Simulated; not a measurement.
**A computed series for Li2S: response to strain**

Consider Li₂S in the anti-fluorite structure (space group Fm-3m, No. 225).

```
Li2S
1.0
    0.00000     2.85283     2.85283
    2.85283     0.00000     2.85283
    2.85283     2.85283     0.00000
Li S
2 1
Cartesian
  1.42641   1.42641   1.42641
  4.27924   4.27924   4.27924
  0.00000   0.00000   0.00000
```

Cartesian axes are those of the cell as printed.

Strains are applied to the cell and any free atomic positions relax.

The values are results of plane-wave PAW DFT at the PBE level (unnamed code 420 eV), without spin-orbit coupling, not measurements.

Notes on the quantities. energy relative to the base: free energy F.

```tsv
uniaxial strain ε_zz (%)	energy relative to the base (meV/atom)
-3	3.8
-2.5	2.6
-2	1.7
-1.5	0.9
-1	0.4
-0.5	?
0	0.0
```

Q: Fit ΔE = Aε² + Bε³ (ε in %) to the rows shown and predict the withheld row.

A: Least squares on the printed values gives A = 0.401 and B = -0.0069 meV/atom (largest residual 0.0 meV/atom); this predicts 0.1 meV/atom, and the run gives 0.1 meV/atom, in agreement.

Whether these cells are dynamically stable was not tested.
